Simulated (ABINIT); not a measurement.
Checking a run of ABINIT on SnO2 (P4_2/nmc, 6 atoms in the cell). The aim is a self-consistent single point with DFT, PBE, plane waves, norm-conserving pseudopotentials (PseudoDojo nc-sr-05 PBE standard).

Cell that was meant: a = 3.6095 Å, b = 3.6095 Å, c = 5.1937 Å, α = 90.00°, β = 90.00°, γ = 90.00°.

Part of the input:

```
nshiftk 1
shiftk 0.5 0.5 0.5
nstep 80
toldfe 0.01
prtwf 0
prtden 0
prtvol 1
```

The program printed (abridged):

```
 Symmetries : space group P4_2/n m c (#137); Bravais tP (primitive tetrag.)

   [... lines left out ...]

 getcut: wavevector=  0.0000  0.0000  0.0000  ngfft=  40  40  60
         ecut(hartree)=     42.000   => boxcut(ratio)=   2.01011

12 -101130 3 -1 1640                          pspcod,pspxc,lmax,lloc,mmax
     nproj     2     2     2     2

12 -101130 2 -1 936                           pspcod,pspxc,lmax,lloc,mmax
     nproj     2     2     1     0

   7.02839911E+03                                ecore*ucvol(ha*bohr**3)

_setup2: Arith. and geom. avg. npw (full set) are    5936.480    5936.468
--- !BeginCycle
solver: {iscf: 7, nstep: 80, nline: 4, wfoptalg: 0, }
tolerances: {toldfe: 1.00E-02, }
...

     iter   Etot(hartree)      deltaE(h)  residm     vres2
 ETOT  1  -223.13997156461    -2.231E+02 1.743E-01 1.125E+03
 ETOT  2  -223.45260099709    -3.126E-01 1.615E-02 9.840E+02
 ETOT  3  -223.81353887506    -3.609E-01 1.516E-02 1.951E+01
 ETOT  4  -223.81873484076    -5.196E-03 2.952E-03 5.643E-01
 ETOT  5  -223.81886667129    -1.318E-04 8.746E-04 4.433E-02
 At SCF step    5, etot is converged :
  for the second time, diff in etot=  1.318E-04 < toldfe=  1.000E-02

 Cartesian components of stress tensor (hartree/bohr^3)
  sigma(1 1)= -2.83086803E-05  sigma(3 2)=  0.00000000E+00
  sigma(2 2)= -2.83086803E-05  sigma(3 1)=  0.00000000E+00
  sigma(3 3)= -2.62345306E-04  sigma(2 1)=  0.00000000E+00

 ----iterations are completed or convergence reached----

 reduced coordinates (array xred) for    6 atoms
       0.000000001094      0.000000001094      0.000000001094
       0.500000001094      0.500000001094      0.500000001094
       0.000000001094      0.500000001094      0.203300000889
       0.000000001094      0.500000001094      0.703300000889
       0.500000001094      0.000000001094      0.296700001298
   [... lines left out ...]
 Fermi (or HOMO) energy (eV) =   3.71433   Average Vxc (eV)= -11.92540
total_energy        : -2.23818866671292E+02
   [... lines left out ...]
total_energy_eV     : -6.09042109610268E+03
band_energy         : -1.68015093577747E+01
...

-Cartesian components of stress tensor (GPa)         [Pressure=  3.1281E+00 GPa]
- sigma(1 1)= -8.32869990E-01  sigma(3 2)=  0.00000000E+00
- sigma(2 2)= -8.32869990E-01  sigma(3 1)=  0.00000000E+00
- sigma(3 3)= -7.71846407E+00  sigma(2 1)=  0.00000000E+00

 Calculation completed.
```

Task: Is this run sound? If not, what is wrong?

Result: The run is not sound. The fault is a convergence threshold that is too loose. A loop that stops early leaves an energy error of second order in the density error, but errors of first order in forces and stress. To fix it, tighten the threshold. The run converged in 5 iterations without an error; against the sound input the free energy hardly moves (within 1 meV/atom), the pressure goes from 3.54 to 3.13 GPa, the largest force moves little (0.329 to 0.331 eV/Å) and the gap on the mesh hardly changes (1.988 to 1.984 eV).

An input that runs soundly differs in these lines (not the only fix; some lines may just follow from the change or write a value another way):
```diff
-toldfe 0.01
+tolvrs 1.0e-12
```

With that input, the run converged in 12 iterations: free energy E − TS -6090.42 eV; top of the valence band (on the code's own zero) 2.80 eV; gap on the k-point mesh 1.99 eV; pressure 3.54 GPa; largest force (vector length) 0.329 eV/Å (DFT, PBE, plane waves, norm-conserving pseudopotentials (PseudoDojo nc-sr-05 PBE standard)).

On the sound input: the starting cell was generated: these elements placed on a structure prototype, without a prior relaxation; it need not be a known phase or ordering of this composition. With a pressure of about 4 GPa the cell is away from its equilibrium volume at this level. The shifted mesh does not hold Γ, so a gap read on it misses any band edge there.
